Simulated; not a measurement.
Defect migration in 4H silicon carbide: interstitial Be, charge state +2. These are PBE, PAW (plane waves to 420 eV) values and carry that method's errors.

Cell of 72 host sites held at the relaxed PBE lattice; the Γ point alone; Fermi-Dirac width 0.01 eV, spin-restricted; finite-size errors left in. No zero-point or tunnelling terms. The charge state is imposed; whether it is stable for some Fermi level was not computed. Sites that were not tried may lie lower.

Barriers: single points on a 2×2×2 k-point mesh shifted by half a step along c at the bands' geometries (they differ from the bands' own by up to 0.14 eV, and are uncertain by about as much).

Relaxed starting cell (atoms counted from 1):

```xyz
73
Lattice="9.2823 0.0000 0.0000 -4.6411 8.0387 0.0000 0.0000 0.0000 10.1293" Properties=species:S:1:pos:R:3 pbc="T T T"
Si    -0.0061     0.0008     5.0492
Si    -1.5455     2.6803     5.0725
Si    -3.0965     5.3667     5.0725
Si     3.0953     0.0008     5.0491
Si     1.5445     2.6867     5.0491
Si     0.0098     5.3691     5.0723
Si     6.1857    -0.0110     5.0722
Si     4.6345     2.6802     5.0727
Si     3.0795     5.3691     5.0723
Si     0.0025     0.0057    10.1117
Si    -1.4823     2.6436    10.0482
Si    -3.0964     5.4395    10.0483
Si     3.0869     0.0056    10.1117
Si     1.5446     2.6769    10.1117
Si     0.0018     5.3644    10.1182
Si     6.1859    -0.0018    10.1182
Si     4.5714     2.6437    10.0483
Si     3.0876     5.3644    10.1182
Si     1.5446     0.8962     7.5733
Si     0.0071     3.5787     7.5699
Si    -1.5420     6.2621     7.5699
Si     4.6366     0.8864     7.5701
Si     3.0820     3.5788     7.5701
Si     1.5447     6.2553     7.5908
Si     7.7349     0.8864     7.5700
Si     6.1856     3.5757     7.5733
Si     4.6313     6.2621     7.5701
Si     0.0038     1.7856     2.5210
Si    -1.4771     4.5107     2.5921
Si    -3.0966     7.1559     2.5209
Si     3.0850     1.7856     2.5207
Si     1.5447     4.4719     2.5308
Si     0.0003     7.1468     2.5308
Si     6.1856     1.7057     2.5922
Si     4.5664     4.5106     2.5922
Si     3.0890     7.1468     2.5309
C     -0.0004     0.0042     6.9456
C     -1.5507     2.6832     6.9720
C     -3.0965     5.3610     6.9721
C      3.0896     0.0042     6.9456
C      1.5446     2.6801     6.9454
C      0.0012     5.3641     6.9622
C      6.1857    -0.0011     6.9622
C      4.6396     2.6831     6.9722
C      3.0882     5.3641     6.9622
C     -0.0068     0.0005     1.8832
C     -1.6002     2.7118     1.8655
C     -3.0964     5.3037     1.8655
C      3.0959     0.0003     1.8832
C      1.5445     2.6874     1.8832
C      0.0095     5.3689     1.8912
C      6.1858    -0.0107     1.8912
C      4.6892     2.7116     1.8654
C      3.0800     5.3688     1.8912
C      1.5447     0.8960     9.4936
C      0.0105     3.5809     9.4899
C     -1.5383     6.2637     9.4899
C      4.6369     0.8823     9.4902
C      3.0787     3.5810     9.4901
C      1.5447     6.2553     9.5079
C      7.7347     0.8823     9.4899
C      6.1857     3.5756     9.5545
C      4.6278     6.2637     9.4901
C     -0.0107     1.7940     4.4255
C     -1.5454     4.4713     4.4619
C     -3.0965     7.1389     4.4254
C      3.0998     1.7940     4.4253
C      1.5446     4.4710     4.4379
C     -0.0005     7.1474     4.4378
C      6.1856     1.7848     4.4620
C      4.6348     4.4711     4.4620
C      3.0897     7.1474     4.4379
Be    -3.0967     3.5756     1.2702
```
Cell charge +2.

End state 1 differs by these moves (Å; atoms that move under 0.08 Å are left out):

| atom | element | Δx | Δy | Δz |
|---|---|---|---|---|
| 2 | Si | 0.10 | -0.06 | 0.06 |
| 3 | Si | 0.00 | 0.11 | 0.06 |
| 8 | Si | -0.10 | -0.06 | 0.06 |
| 11 | Si | -0.06 | 0.04 | 0.04 |
| 12 | Si | 0.00 | -0.07 | 0.04 |
| 17 | Si | 0.06 | 0.04 | 0.04 |
| 29 | Si | -0.05 | -0.03 | -0.17 |
| 34 | Si | 0.00 | 0.06 | -0.17 |
| 35 | Si | 0.05 | -0.03 | -0.17 |
| 65 | C | -0.07 | -0.04 | -0.05 |
| 70 | C | 0.00 | 0.08 | -0.05 |
| 71 | C | 0.07 | -0.04 | -0.05 |
| 73 | Be | 0.00 | 0.00 | 2.80 |

Estimate the forward and backward barriers to end state 1 that PBE, PAW returns for this input.

forward 2.47 eV, backward 1.67 eV; at the saddle point atom 73 has neighbours 3 C at 1.91, 2 C at 2.43, C at 2.44; 3 Si at 2.00 Å. The saddle point's order was not checked, and it lies on a symmetry element of the cell, where a band can be held.

End state 2 differs by these moves (Å; atoms that move under 0.08 Å are left out):

```csv
atom,element,Δx,Δy,Δz
11,Si,-0.13,0.00,0.00
12,Si,0.00,-0.08,0.07
14,Si,0.07,-0.03,-0.06
15,Si,0.00,0.08,-0.07
17,Si,0.07,0.03,0.06
28,Si,-0.01,-0.08,0.07
29,Si,-0.14,0.00,0.00
32,Si,0.07,0.04,0.06
34,Si,-0.01,0.08,-0.07
35,Si,0.07,-0.04,-0.06
47,C,0.10,0.00,0.00
73,Be,3.10,0.00,0.00
```

Give the forward and backward barriers to end state 2 at the level PBE, PAW.

forward 2.42 eV, backward 2.42 eV; at the saddle point atom 73 has neighbours C at 2.00, C at 2.03, C at 2.10, C at 2.17, C at 2.25, C at 2.28; Si at 2.02, Si at 2.05, Si at 2.07, Si at 2.15 Å. The saddle point's order was not checked, and it lies on a symmetry element of the cell, where a band can be held.

End state 3 differs by these moves (Å; atoms that move under 0.08 Å are left out):

| atom | element | Δx | Δy | Δz |
|---|---|---|---|---|
| 11 | Si | -0.07 | -0.08 | 0.16 |
| 12 | Si | -0.10 | -0.02 | 0.16 |
| 15 | Si | 0.10 | 0.06 | 0.09 |
| 17 | Si | 0.06 | 0.03 | 0.07 |
| 29 | Si | -0.07 | -0.04 | -0.06 |
| 34 | Si | -0.01 | 0.07 | -0.06 |
| 35 | Si | 0.06 | -0.04 | -0.06 |
| 47 | C | 0.05 | -0.04 | 0.06 |
| 48 | C | -0.01 | 0.06 | 0.06 |
| 56 | C | -0.08 | 0.03 | 0.00 |
| 57 | C | -0.01 | -0.08 | 0.00 |
| 62 | C | 0.06 | 0.04 | -0.07 |
| 73 | Be | 1.55 | 0.89 | -2.26 |

Give the forward and backward barriers to end state 3 at the level PBE, PAW.

forward 2.48 eV, backward 1.68 eV; at the saddle point atom 73 has neighbours 3 C at 1.97, 3 C at 2.32; 3 Si at 2.01, Si at 2.24 Å. The saddle point's order was not checked, and it lies on a symmetry element of the cell, where a band can be held.
